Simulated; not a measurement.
Migration barriers: interstitial H in orthorhombic CsSnBr3, charge state +1

Defect migration in orthorhombic CsSnBr3: interstitial H, charge state +1. Calculation: PBE, PAW (plane waves to 420 eV).

Cell of 80 host sites held at the relaxed PBE lattice; one k-point at (0.250, 0.250, 0.250); Fermi-Dirac width 0.01 eV, spin-restricted; finite-size errors left in. Energies are static. Spin-orbit coupling is left out. The charge state is imposed; whether it is stable for some Fermi level was not computed. Sites that were not tried may lie lower.

Barriers: single points on a 2×2×2 k-point mesh shifted by half a step at the bands' geometries.

```
Route                                        Start site over the lowest site run (eV)  Hop (Å)  Forward barrier (eV)  Backward barrier (eV)  Neighbours at the start  Neighbours at the saddle  Saddle order  Forward, on the band's own sampling (eV)
-------------------------------------------  ----------------------------------------  -------  --------------------  ---------------------  -----------------------  ------------------------  ------------  ----------------------------------------
several atoms move together, H the farthest                                      0.11     3.41                  0.36                   0.47             Br at 1.47 Å              Sn at 1.71 Å   not checked                                      0.36
```

Paths come from nudged elastic bands with a climbing image.   1 more band(s) gave no usable saddle point.
